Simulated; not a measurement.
**Point defect Zn on the B site (Zn_B) in zinc-blende BN**

Level of theory: PBE, PAW (plane waves to 420 eV). The supercell holds 64 host sites (2×2×2 repeats of the unit cell), with a 2×2×2 shifted k-point sampling for the final energies. Site at the start: the B site. Charged cells carry a point-charge image correction with potential alignment at far atoms. Dielectric constants: PBE linear response of the host. Host gap at this level: 4.46 eV. These values are not converged in cell size to better than tenths of an eV. PBE underestimates the host's gap, which shifts levels and can delocalise carriers. Spin–orbit coupling is left out. Each state is the lowest found from its start. Charge +1, which has two holes, was run only without spin polarisation; a triplet was not tried and may lie lower.

```tsv
charge	moment (μB)	largest move off a lattice site (Å)	image correction with alignment (eV)
+1†	not spin-polarised	0.25	0.53
0†	1.0	0.25	0.00
−1	not spin-polarised	0.25	0.03
```

† Not settled in this cell, so no level is given: charge +1: a level filled in part, carriers not clearly localised, level within 0.1 eV of a band edge or past it; charge 0: a level filled in part, carriers not clearly localised.

Flagged in the runs: a doubtful potential alignment, so the corrections of the charged cells, and the difference between them, are not reliable.
